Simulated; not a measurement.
# Several settings converged on a (110) slab of HgS (cut from a parent of space group no. 216; 8 atoms in the cell)

```
HgS
1.0
    5.82075     0.00000     0.00000
    0.00000     4.11589     0.00000
    0.00000     0.00000    20.17379
Hg S
4 4
Cartesian
  0.00000   1.02897   9.05789
  2.91038   3.08692   7.00000
  0.00000   1.02897  13.17379
  2.91038   3.08692  11.11580
  1.45519   1.02897   7.00000
  4.36556   3.08692   9.05789
  1.45519   1.02897  11.11580
  4.36556   3.08692  13.17379
```

Base method: PBE (plane waves, PAW).

Base settings: basis.ecutwfc = 420 eV; kpoints.mp_grid.grid = 3 5 1; hamiltonian.xc = pbe; hamiltonian.pseudopotentials = {kind: paw} (the program's default PAW files); scf.occupations.method = fermi_dirac; scf.occupations.width = 0.05 eV.

The count of work is k-points × plane waves × bands × iterations; it is no time. Core times come from one kind of shared machine, to one figure; runs under 30 s give none.

**The vacuum**

The mesh stays at the base's, so the ladder's end is converged at best in this setting alone.

Only quantities that move along the ladder and can be compared are tabulated.

| vacuum between outermost atoms (Å) | free energy less the last step's (meV/atom) | largest difference of a force vector from the last step's (eV/Å) | count of work / last |
|---|---|---|---|
| 3.0 | -33.96 | 0.636 | 0.25 |
| 4.0 | -2.82 | 0.104 | 0.28 |
| 5.0 | -0.36 | 0.021 | 0.31 |
| 6.0 | -0.23 | 0.007 | 0.34 |
| 7.0 | -0.11 | 0.002 | 0.36 |
| 8.0 | -0.05 | 0.001 | 0.39 |
| 10.0 | -0.01 | 0.000 | 0.45 |
| 12.0 | 0.00 | 0.000 | 0.50 |
| 14.0 | 0.00 | 0.000 | 0.56 |
| 17.0 | 0.00 | 0.000 | 0.64 |
| 20.0 | 0.00 | 0.000 | 0.72 |
| 25.0 | 0.00 | 0.000 | 0.86 |
| 30.0 | 0.00 | 0.000 | 1.0 |

Smallest vacuum between outermost atoms (Å) that holds the forces within 0.01 eV/Å of the last step, with all finer ones: 6.0, at 0.34 of the last step's count of work; the step before is off by 0.021 eV/Å.

Smallest vacuum between outermost atoms (Å) that holds the free energy within 2 meV/atom of the last step, with all finer ones: 5.0, at 0.31 of the last step's count of work; the step before is off by 2.8 meV/atom.

**The k-point mesh**

Only quantities that move along the ladder and can be compared are tabulated.

```tsv
kpoints.mp_grid.grid	free energy less the last step's (meV/atom)	largest difference of a force vector from the last step's (eV/Å)	count of work / last	core time / last (rough)
1 2 1	66.87	0.336	0.042	–
2 2 1	87.85	0.270	0.083	–
2 3 1	19.54	0.065	0.083	–
3 3 1	19.68	0.056	0.083	–
3 4 1	5.57	0.020	0.12	–
3 5 1	1.99	0.009	0.12	–
4 5 1	1.82	0.007	0.19	–
4 6 1	0.74	0.003	0.25	–
5 7 1	0.32	0.002	0.25	–
6 8 1	0.16	0.001	0.42	0.5
7 9 1	0.09	0.001	0.42	0.4
8 11 1	0.03	0.000	0.62	0.8
9 13 1	0.01	0.000	0.73	0.7
11 15 1	0.00	0.000	1.0	1
```

Coarsest kpoints.mp_grid.grid that holds the free energy within 5 meV/atom of the last step, with all finer ones: 3 5 1, at 0.12 of the last step's count of work; the step before is off by 5.6 meV/atom.

Coarsest kpoints.mp_grid.grid that holds the forces within 0.01 eV/Å of the last step, with all finer ones: 3 5 1, at 0.12 of the last step's count of work; the step before is off by 0.020 eV/Å.

Two neighbours can agree and both be off: 2 3 1 and 3 3 1 differ by 0.14 meV/atom in the free energy, yet lie about 20 meV/atom from the last step.

**The plane-wave cutoff**

The mesh stays at the base's, so the ladder's end is converged at best in this setting alone.

Only quantities that move along the ladder and can be compared are tabulated.

| basis.ecutwfc | free energy less the last step's (meV/atom) | largest difference of a force vector from the last step's (eV/Å) | gap on the mesh (eV) | count of work / last |
|---|---|---|---|---|
| 210 eV | 3733.79 | 0.181 | 0.337 | 0.16 |
| 250 eV | 746.69 | 0.086 | 0.324 | 0.19 |
| 295 eV | 88.66 | 0.023 | 0.322 | 0.21 |
| 355 eV | 3.56 | 0.002 | 0.321 | 0.27 |
| 420 eV | 1.40 | 0.001 | 0.321 | 0.35 |
| 505 eV | 0.29 | 0.000 | 0.321 | 0.47 |
| 630 eV | 0.06 | 0.000 | 0.321 | 0.65 |
| 840 eV | 0.00 | 0.000 | 0.321 | 1.0 |

Coarsest basis.ecutwfc that holds the forces within 0.02 eV/Å of the last step, with all finer ones: 355 eV, at 0.27 of the last step's count of work; the step before is off by 0.023 eV/Å.

Coarsest basis.ecutwfc that holds the free energy within 5 meV/atom of the last step, with all finer ones: 355 eV, at 0.27 of the last step's count of work; the step before is off by 89 meV/atom.

Coarsest basis.ecutwfc that holds the gap on the mesh within 0.01 eV of the last step, with all finer ones: 250 eV, at 0.19 of the last step's count of work; the step before is off by 0.016 eV.

On the base run: the starting cell has typed, rounded lattice constants, without a prior relaxation at this level. The slab is cut from that crystal, and its faces are unrelaxed. Its lattice was rescaled by up to half a per cent. Spin-orbit coupling is off. Spin polarisation is off, though cut faces can carry moments; a gap of a slab can lie between surface states. In the base run, forces exceed 1 eV/Å.

Left out of this page: 1 run of the series outside the window shown, repeating another row's setting, or not comparable.

Keys are those of the program.
